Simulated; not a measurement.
The starting structures come from a database of crystals and need not be the phases stable at ambient conditions.

# Evanescent states of CaPdF₆ (R-3, not sure to be the ambient phase, 8 atoms a cell, 14.0 Å³ an atom) along the normal of (101)

Method: r2SCAN (plane waves, PAW).

No gap correction and no spin-orbit coupling.

Energies count from the valence-band top; κ is the least over a 8×6 mesh across the current.

| E (eV) | κ (1/Å) | where |
|---|---|---|
| 0.07 | 0.220 | Γ |
| 0.21 | 0.367 | Γ |
| 0.35 | 0.460 | Γ |
| 0.49 | 0.530 | Γ |
| 0.63 | ___ | off Γ |
| 0.77 | ___ | off Γ |
| 0.91 | ___ | Γ |
| 1.05 | ___ | Γ |
| 1.19 | ___ | Γ |
| 1.33 | ___ | Γ |
| 1.47 | ___ | Γ |
| 1.61 | ___ | Γ |
| 1.75 | ___ | off Γ |
| 1.89 | ___ | off Γ |
| 2.03 | ___ | off Γ |
| 2.17 | 0.498 | off Γ |
| 2.31 | 0.449 | off Γ |
| 2.45 | 0.377 | off Γ |
| 2.59 | 0.244 | off Γ |

Task: What belongs in the gaps?

Result: 
- 0.63, κ (1/Å): 0.574
- 0.77, κ (1/Å): 0.600
- 0.91, κ (1/Å): 0.606
- 1.05, κ (1/Å): 0.607
- 1.19, κ (1/Å): 0.607
- 1.33, κ (1/Å): 0.607
- 1.47, κ (1/Å): 0.605
- 1.61, κ (1/Å): 0.603
- 1.75, κ (1/Å): 0.585
- 1.89, κ (1/Å): 0.562
- 2.03, κ (1/Å): 0.534
